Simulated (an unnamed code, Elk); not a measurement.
An Elk input for a self-consistent single point of RbTl3 (Fm-3m, 4 atoms in the cell) (DFT, LDA (PW92), spin-orbit coupling in second variation, all-electron FP-LAPW, Elk's shipped species files, default APW+lo basis):

```
tasks
  0

xctype
  3

spinorb
  .true.

rgkmax
  7.0

lmaxi
  3

nempty
  10

stype
  0

swidth
  0.00367493

avec
    0.0000000000    7.9001682496    7.9001682496
    7.9001682496    0.0000000000    7.9001682496
    7.9001682496    7.9001682496    0.0000000000

sppath
  './'

atoms
  2   : nspecies
  'Rb.in'   : spfname
  1   : natoms; atposl, bfcmt below
  0.0000000000  0.0000000000  0.0000000000    0.0 0.0 0.0
  'Tl.in'   : spfname
  3   : natoms; atposl, bfcmt below
  0.2500000000  0.2500000000  0.2500000000    0.0 0.0 0.0
  0.7500000000  0.7500000000  0.7500000000    0.0 0.0 0.0
  0.5000000000  0.5000000000  0.5000000000    0.0 0.0 0.0

ngridk
  7 7 7
```

### Question
Give the unnamed-code input for the same structure, mesh, smearing and functional.

### Answer
This is the input that was run; spellings and numerical settings could be chosen otherwise.

Unnamed-code input:
```yaml
crystal:
  lattice:
    - [0.00000000, 4.18058900, 4.18058900]
    - [4.18058900, 0.00000000, 4.18058900]
    - [4.18058900, 4.18058900, 0.00000000]
  atoms:
    - { symbol: Rb, position: [0.00000000, 0.00000000, 0.00000000] }
    - { symbol: Tl, position: [0.25000000, 0.25000000, 0.25000000] }
    - { symbol: Tl, position: [0.75000000, 0.75000000, 0.75000000] }
    - { symbol: Tl, position: [0.50000000, 0.50000000, 0.50000000] }
kpoints:
  mp_grid: { grid: [7, 7, 7] }
hamiltonian:
  xc: lda
  pseudopotentials: { paw: { folder: ./paw }, kind: paw_fr }
magnetization:
  noncollinear: true
  spin_orbit: true
scf:
  occupations: { method: gaussian, width: 0.1 }
output:
  forces: true
  eigenvalues: true
  stress: true
```

Basis, cutoffs, solver keys and any potentials are the target program's own. This input uses DFT, LDA (PW92) with spin-orbit coupling, plane waves, PAW files made with PBE. LDA parametrisations can differ slightly between programs.

The starting cell comes from a database of computed structures (which also holds hypothetical and non-ambient phases and stackings), without a prior relaxation at this level. Its lattice was rescaled by a random factor within 2.5 % of one.
